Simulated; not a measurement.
CdS under load (space group I-4m2), the program with r2SCAN with spin-orbit coupling, rigid bands. Condition of this run: uniaxial stress zz = 2 GPa (compression positive) (the target of the relaxation). Band gap 1.32 eV, N_c = 1.57e18 cm⁻³ and N_v = 1.17e19 cm⁻³ at 300 K, conductivity masses along x (a = (0.00, 3.10, 2.56) Å; b = (3.10, 0.00, 2.56) Å; c = (3.10, 3.10, 0.00) Å) of 0.165 mₑ (electrons) and 0.921 mₑ (holes). Take k_BT = 0.02585 eV.

Question: A film of it is 3 nm thick, with its normal along the direction named. Estimate the confinement energies in an infinite well.

Answer: ħ²π²/(2m t²) = 0.376 eV·nm²/(m/mₑ × t²) gives 253 meV for electrons and 45.4 meV for holes, so the gap would widen to about 1.62 eV. Finite barriers and nonparabolic bands lower this, and with several valleys or bands the heaviest mass along the normal sets the lowest level, not this average.

Question: Find the intrinsic carrier density and the intrinsic Fermi level.

Answer: n_i = √(N_c N_v) exp(−E_g/2k_BT) = 4.29e18 × exp(−25.53) = 3.5e7 cm⁻³. The level lies (k_BT/2) ln(N_v/N_c) = 26 meV from mid-gap (positive towards the conduction band). Each 0.1 eV added to the gap lowers n_i by a factor of 6.9.

Question: What thermal injection velocity √(2k_BT/πm) limits a ballistic channel along the direction named?

Answer: 1.32e7 cm/s for electrons and 5.61e6 cm/s for holes, a ratio of √(m_h/m_e) = 2.36, for dilute carriers.

Rigid bands with the computed gap; masses take one relaxation time for all states.
